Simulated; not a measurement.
Worked example: self-consistent single point of InSb (R3m, 2 atoms in the cell) in the unnamed code.

Level of theory: LDA (PW92), PAW files made with PBE (plane waves; the unnamed code).

The change in words: lattice scaled by 0.98; basis.ecutwfc: 420 eV → 630 eV. Reference geometry:
```yaml
crystal:
  lattice:
    - [0.00000, 3.23028, 3.23028]
    - [3.23028, 0.00000, 3.23028]
    - [3.23028, 3.23028, 0.00000]
  atoms:
    - { symbol: In, position: [0.00447, 0.00447, 0.00447] }
    - { symbol: Sb, position: [0.25000, 0.25000, 0.25000] }
```

Reference input (self-consistent single point, DFT, LDA (PW92), plane waves, PAW files made with PBE): basis.ecutwfc = 420 eV; kpoints.mp_grid.grid = 7 7 7; hamiltonian.xc = lda; hamiltonian.pseudopotentials = {kind: paw} (the program's default PAW files); scf.occupations.method = fermi_dirac; scf.occupations.width = 0.01 eV. This run's input differs from it in these lines:

Unnamed-code input:
```diff
@@ -2,5 +2,5 @@
   lattice:
-    - [0.00000000, 3.23028000, 3.23028000]
-    - [3.23028000, 0.00000000, 3.23028000]
-    - [3.23028000, 3.23028000, 0.00000000]
+    - [0.00000000, 3.16567400, 3.16567400]
+    - [3.16567400, 0.00000000, 3.16567400]
+    - [3.16567400, 3.16567400, 0.00000000]
   atoms:
@@ -9,3 +9,3 @@
 basis:
-  ecutwfc: 420.0 eV
+  ecutwfc: 630.0 eV
 kpoints:
```

Log, with long lists cut:

```
SCF iter   1: F=—  HF=-11793.320543 eV  |F-HF|=—  |Δ(HF+E_count)|=         —  Δρ=2.32e-2  dr2=3.25e-1  ethr=3.10e-3  ⟨swp⟩=6.4  Hψ=4357  notcnv=0
all-band conjugate gradients solve this SCF's bands
preconditioner: auto → none
SCF iter   2: F=—  HF=-11793.231243 eV  |F-HF|=—  |Δ(HF+E_count)|=   8.93e-2  Δρ=1.06e-2  dr2=5.78e-2  ethr=1.16e-3  ⟨swp⟩=3.0  Hψ=1838  notcnv=0
SCF iter   3: F=—  HF=-11793.222316 eV  |F-HF|=—  |Δ(HF+E_count)|=   8.93e-3  Δρ=1.06e-3  dr2=7.25e-4  ethr=2.06e-4  ⟨swp⟩=2.1  Hψ=1148  notcnv=0
SCF iter   4: F=—  HF=-11793.222274 eV  |F-HF|=—  |Δ(HF+E_count)|=   4.18e-5  Δρ=5.69e-4  dr2=1.20e-4  ethr=2.59e-6  ⟨swp⟩=2.9  Hψ=1631  notcnv=0
SCF iter   5: F=—  HF=-11793.222252 eV  |F-HF|=—  |Δ(HF+E_count)|=   2.22e-5  Δρ=1.41e-4  dr2=1.20e-5  ethr=4.28e-7  ⟨swp⟩=2.0  Hψ=1192  notcnv=0
SCF iter   6: F=—  HF=-11793.222247 eV  |F-HF|=—  |Δ(HF+E_count)|=   4.54e-6  Δρ=1.80e-5  dr2=2.40e-7  ethr=4.29e-8  ⟨swp⟩=2.0  Hψ=1409  notcnv=0
SCF iter   7: F=-11793.222247 eV  HF=-11793.222247 eV  |F-HF|=1.49e-9  |Δ(HF+E_count)|=   3.63e-8  Δρ=3.35e-6  dr2=5.88e-9  ethr=3.57e-10  ⟨swp⟩=6.0  Hψ=3608  notcnv=0
SCF 1 converged in 7 iterations: F = -11793.222247 eV  dr2 = 5.88e-9
Free energy (F): -11793.222247 eV
Internal energy: -11793.222166 eV  (E = F + TS)
E sigma→0 (E₀):  -11793.222207 eV
Entropy (-TS):   -0.000081 eV (-0.040 meV/atom)
Fermi energy:    8.180435 eV
--- Forces (eV/Å), atoms counted from 1 ---
  atom   1  In    -0.24288895    -0.24288895    -0.24288895
  atom   2  Sb     0.24288761     0.24288761     0.24288761
--- Stress (GPa, compression-positive) ---
        3.054053       0.748793       0.748793
        0.748793       3.054053       0.748793
        0.748793       0.748793       3.054053
  P = ⅓ Tr σ = 3.0541 GPa (30.541 kbar)
  The stress holds the Pulay correction. Without it, at fixed plane waves, as pw.x and ABINIT print it: P = 3.0494 GPa
```

The run converged in 7 iterations. Against the reference run the free energy rises by 15.9 meV/atom, the pressure goes from -0.16 to 3.05 GPa and the largest force goes from 0.365 to 0.421 eV/Å.

The starting cell has typed, rounded lattice constants, without a prior relaxation at this level. Its lattice was rescaled by up to half a per cent. One atom was moved a little off its site on purpose. For this run, on top of that: lattice scaled by 0.98. The unnamed code's pressure includes its estimate of the finite-basis (Pulay) stress. The run gives no clean gap (levels at the Fermi energy touch, overlap or are partly filled at this smearing), which alone does not show that the compound is a metal.
